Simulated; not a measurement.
```yaml
crystal:
  lattice:
    - [12.50347, 0.00000, 0.00000]
    - [-6.25173, 10.82854, 0.00175]
    - [0.00000, -2.40479, 9.58432]
  atoms:
    - { symbol: Bi, position: [0.13204, 0.26568, 0.19838] }
    - { symbol: Bi, position: [0.12999, 0.59556, 0.19782] }
    - { symbol: Bi, position: [0.13412, 0.93491, 0.19433] }
    - { symbol: Bi, position: [0.46697, 0.26568, 0.19838] }
    - { symbol: Bi, position: [0.46700, 0.60067, 0.20038] }
    - { symbol: Bi, position: [0.47072, 0.93567, 0.19871] }
    - { symbol: Bi, position: [0.80000, 0.26667, 0.20160] }
    - { symbol: Bi, position: [0.79890, 0.59556, 0.19782] }
    - { symbol: Bi, position: [0.79828, 0.93567, 0.19871] }
    - { symbol: Bi, position: [0.19681, 0.39976, 0.80232] }
    - { symbol: Bi, position: [0.20050, 0.73221, 0.80108] }
    - { symbol: Bi, position: [0.20074, 0.06814, 0.80096] }
    - { symbol: Bi, position: [0.53628, 0.39976, 0.80232] }
    - { symbol: Bi, position: [0.53514, 0.73694, 0.80373] }
    - { symbol: Bi, position: [0.53427, 0.06686, 0.79779] }
    - { symbol: Bi, position: [0.86622, 0.39910, 0.79761] }
    - { symbol: Bi, position: [0.86505, 0.73221, 0.80108] }
    - { symbol: Bi, position: [0.86593, 0.06686, 0.79779] }
    - { symbol: Se, position: [0.99816, 0.00045, 0.99706] }
    - { symbol: Se, position: [0.99593, 0.32968, 0.99934] }
    - { symbol: Se, position: [0.99954, 0.66576, 0.99886] }
    - { symbol: Se, position: [0.33562, 0.00045, 0.99706] }
    - { symbol: Se, position: [0.33362, 0.33390, 0.99983] }
    - { symbol: Se, position: [0.33343, 0.66695, 0.00169] }
    - { symbol: Se, position: [0.66888, 0.00443, 0.99746] }
    - { symbol: Se, position: [0.66708, 0.32968, 0.99934] }
    - { symbol: Se, position: [0.66686, 0.66695, 0.00169] }
    - { symbol: Se, position: [0.07226, 0.14378, 0.63691] }
    - { symbol: Se, position: [0.07032, 0.47454, 0.63558] }
    - { symbol: Se, position: [0.07022, 0.80710, 0.63935] }
    - { symbol: Se, position: [0.40486, 0.14378, 0.63691] }
    - { symbol: Te, position: [0.40183, 0.47033, 0.61539] }
    - { symbol: Se, position: [0.40477, 0.80685, 0.63716] }
    - { symbol: Se, position: [0.73756, 0.14178, 0.63269] }
    - { symbol: Se, position: [0.73756, 0.47454, 0.63558] }
    - { symbol: Se, position: [0.73541, 0.80685, 0.63716] }
    - { symbol: Se, position: [0.26070, 0.52408, 0.36203] }
    - { symbol: Te, position: [0.26551, 0.86352, 0.38424] }
    - { symbol: Se, position: [0.26194, 0.19055, 0.36044] }
    - { symbol: Se, position: [0.59671, 0.52408, 0.36203] }
    - { symbol: Se, position: [0.59646, 0.85959, 0.36382] }
    - { symbol: Se, position: [0.59573, 0.19240, 0.36455] }
    - { symbol: Se, position: [0.92876, 0.52418, 0.36429] }
    - { symbol: Te, position: [0.93134, 0.86352, 0.38424] }
    - { symbol: Se, position: [0.93000, 0.19240, 0.36455] }
```

The mixing enthalpy is taken against the end members in the tetradymite type, relaxed in the same cell and mesh.

Calculation: PBE+D3(BJ) (plane waves to 420 eV, PAW). Scalar-relativistic, without spin–orbit coupling; with elements this heavy it can move edges by tenths of an eV. Its k-point mesh 2×2×3, Fermi–Dirac width 0.01 eV.

Question: Give the composition and order of this alloy cell, and its volume, bond lengths, mixing enthalpy and gap.

Answer: A 45-atom cell of Bi2(Te,Se)3 started in the tetradymite structure, site fractions Te 0.111, Se 0.889, short-range order -0.69 among the nearest mixed sites of the first mixed sublattice (pairs across the van der Waals gap, counted against the mean composition of all anion sites; 0 is random over all of them, and the value is so negative partly because Te sits only on the outer sites, which alone form these pairs), space group Cm at the end.
| Item | Value |
|---|---|
| volume per atom | 28.84 Å³ |
| Bi–Se bonds (within 1.22 times the sum of covalent radii) | 2.979 Å on average, from 2.854 to 3.087 (99) |
| Bi–Te bonds (within 1.22 times the sum of covalent radii) | 3.030 Å on average, from 3.023 to 3.035 (9) |
| mixing enthalpy per site of the mixed sublattice | -1 meV |
| departure of the mean lattice parameter from Vegard's line | under 0.15 %, inside the noise of the relaxations |
| PBE gap over the mesh and listed points off it | 0.12 eV |
